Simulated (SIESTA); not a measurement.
# Short convergence ladders for the (100) slab of NiF2 (cut from a parent of space group no. 136; 6 atoms in the cell)

```
NiF2
1.0
    4.60971     0.00000     0.00000
    0.00000     3.06414     0.00000
    0.00000     0.00000    18.11480
Ni F
2 4
Cartesian
  2.30485   1.53207   7.90490
  0.00000   0.00000  10.20979
  3.20983   0.00000   8.80992
  1.39988   0.00000   7.00000
  0.90498   1.53207   9.30480
  3.70473   1.53207  11.11481
```
Moments meant for the start (each program seeds them in its own way; μB, in the order of the atoms Ni Ni F F F F): 2.0 2.0 0.0 0.0 0.0 0.0.

Base method: LDA PW92+U, numerical atomic orbitals DZP, PseudoDojo LDA standard norm-conserving potentials (rewritten from UPF to PSML) run with SIESTA 5.4.2.

Base settings: XC.functional = LDA; XC.authors = PW92; potentials = PseudoDojo LDA standard; PAO.BasisSize = DZP; PAO.EnergyShift = 0.01 Ry; MeshCutoff = 400 Ry; kgrid.MonkhorstPack = 3 4 1; OccupationFunction = FD; ElectronicTemperature = 50 meV; Spin = polarized.

**The vacuum**

The mesh stays at the base's, so the ladder's end is converged at best in this setting alone.

Only quantities that move along the ladder and can be compared are tabulated; forces are left out, as grid noise moves with the cell; the gap is left out on so coarse a mesh.

| vacuum between outermost atoms (Å) | free energy less the last step's (meV/atom) |
|---|---|
| 3.0 | -10.53 |
| 5.0 | -0.30 |
| 7.0 | 0.00 |
| 10.0 | 0.01 |
| 14.0 | 0.00 |
| 30.0 | 0.00 |

Smallest vacuum between outermost atoms (Å) that holds the free energy within 2 meV/atom of the last step, with all finer ones: 5.0; the step before is off by 11 meV/atom.

**The k-point mesh**

Only quantities that move along the ladder and can be compared are tabulated.

```tsv
kgrid.MonkhorstPack	free energy less the last step's (meV/atom)	largest difference of a force vector from the last step's (eV/Å)	gap on the mesh (eV)
2 2 1	25.32	0.049	3.804
3 4 1	0.27	0.004	3.820
5 7 1	0.00	0.001	3.820
6 9 1	0.00	0.001	3.820
14 20 1	0.00	0.000	3.820
```

Coarsest kgrid.MonkhorstPack that holds the forces within 0.005 eV/Å of the last step, with all finer ones: 3 4 1; the step before is off by 0.049 eV/Å.

Coarsest kgrid.MonkhorstPack that holds the free energy within 5 meV/atom of the last step, with all finer ones: 3 4 1; the step before is off by 25 meV/atom.

**The cutoff of the real-space grid**

The mesh stays at the base's, so the ladder's end is converged at best in this setting alone.

Only quantities that move along the ladder and can be compared are tabulated; the gap is left out on so coarse a mesh.

| MeshCutoff | largest difference of a force vector from the last step's (eV/Å) |
|---|---|
| 200 Ry (208 Ry used) | 0.008 |
| 240 Ry (265 Ry used) | 0.003 |
| 400 Ry (468 Ry used) | 0.003 |
| 480 Ry (485 Ry used) | 0.006 |
| 800 Ry (832 Ry used) | 0.000 |

Coarsest MeshCutoff that holds the forces within 0.005 eV/Å: not settled: the last two steps still differ by 0.006 eV/Å, over half the tolerance, so the ladder does not show it.

On the base run: the starting cell comes from a database of computed structures (which also holds hypothetical and non-ambient phases and stackings), without a prior relaxation at this level. The slab is cut from that crystal, and its faces are unrelaxed. Its lattice was rescaled by up to half a per cent. The magnetic order is the one reached from the typed start; others were not searched systematically. With U or open f shells several self-consistent states can exist. Values carry the incompleteness of an atom-centred basis. In the base run, forces exceed 1 eV/Å.

Left out of this page: 2 runs of the series failed or unconverged.
